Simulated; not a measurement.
# Carrier properties of BP (I-4m2)

Data:

```xyz
2
Lattice="0.0000 2.2549 2.2886 2.2549 0.0000 2.2886 2.2549 2.2549 0.0000" Properties=species:S:1:pos:R:3 pbc="T T T"
B      0.0000     0.0000     0.0000
P      1.1274     1.1274     1.1443
```

Level of theory: PBE with spin-orbit coupling, rigid bands (plane waves, PAW). Condition of this run: uniaxial stress along [001] of -4 GPa (compression positive) (the target of the relaxation). How the cell was made: cell and atoms relaxed with PBEsol, then loaded as said.

* **band gap**: 1.11 eV
* **electron conductivity mass (300 K, dilute)**: 0.41 (x), 0.41 (y), 0.24 (z) mₑ
* **hole conductivity mass (300 K, dilute)**: 0.42 (x), 0.42 (y), 0.33 (z) mₑ
* **effective density of states N_c (300 K)**: 2.8e19 cm⁻³
* **effective density of states N_v (300 K)**: 1.2e19 cm⁻³
* **density-of-states mass, electrons**: 1.07 mₑ
* **density-of-states mass, holes**: 0.63 mₑ
* **Seebeck coefficient, n-type 1e19 cm⁻³, 300 K**: -303 μV/K
* **best n-type power factor at 300 K for τ = 10 fs (best axis; densities from 1e16 to 1e21 cm⁻³ tried, whether or not they can be reached)**: 18.6 μW/(cm·K²) at 1e20 cm⁻³
* **Seebeck coefficient, p-type 1e19 cm⁻³, 300 K**: 278 μV/K
* **best p-type power factor at 300 K for τ = 10 fs (best axis; densities from 1e16 to 1e21 cm⁻³ tried, whether or not they can be reached)**: 11.6 μW/(cm·K²) at 3e20 cm⁻³

Rigid bands; masses and Seebeck coefficients take one relaxation time τ for all states and one kind of carrier; polarons and phonon drag are left out. Geometry: cell and atoms relaxed with PBEsol.
